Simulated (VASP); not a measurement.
**IrO2: stress against strain**

IrO2 (rutile, P4_2/mnm, 10.960 Å³/atom and stress up to 0.28 GPa in the relaxed cell, c along z) under a strain ε along c (axis z), the other axes held. PBE in VASP (plane waves, PAW), 600 eV, 10×10×14 Γ-centred mesh, Methfessel-Paxton smearing 0.10 eV; ions are relaxed, or left where forces stay under 0.02 eV/Å, within the symmetry of each cell. Stress is positive for a compressed cell.

Here s stands for strain and y for stress zz.

```csv
strain (%),stress zz (GPa)
-2.50,?
-1.50,9.34
-1.00,6.20
0.00,-0.07
0.50,-2.93
1.50,-8.75
```

The 5 complete rows are fitted with a straight line, y against s. Means: s -0.10000, y 0.758. About the means, the sum of products is -34.421 and the sum of squares of s is 5.7000; the slope is their ratio. Least squares gives y = 0.154 - 6.0388·s. Residuals (row less fit): 0.128, 0.007, -0.224, -0.065, 0.154; standard error 0.177 (degrees of freedom: 3). The slope gives the elastic constant C33 = about 600 GPa.

Problem. Predict the withheld y at s = -2.50 from the fit, and compare with the calculation.

Solution. y = 0.154 - 6.0388 × (-2.5) = 15.251 GPa. The calculation gives 15.77 GPa, 0.519 GPa above the prediction (2.1 % of the range of y in the table). The row lies outside the fitted rows, so this is an extrapolation. From the scatter of the fitted rows alone, a prediction at this place has a standard error of 0.264 GPa, so the miss is 2.0 times that.

A polynomial of degree 2 through the 9 other runs of the series gives 15.83 there, so most of the miss is curvature that the fit leaves out. In a metal these values are sensitive to mesh and smearing; energies are taken to zero smearing, stresses follow the free energy. The runs aren't spin-polarised. Spin-orbit coupling is left out, which can shift these values for the heavy elements here. Rows are the converged runs of the series near zero and its far end, less any whose ions stayed unrelaxed beside relaxed ones; series whose fitted rows scatter by over a few per cent of the range, as at a crossing or softening among them, aren't shown in this form. Most that stay on the fit to the last digits aren't either.
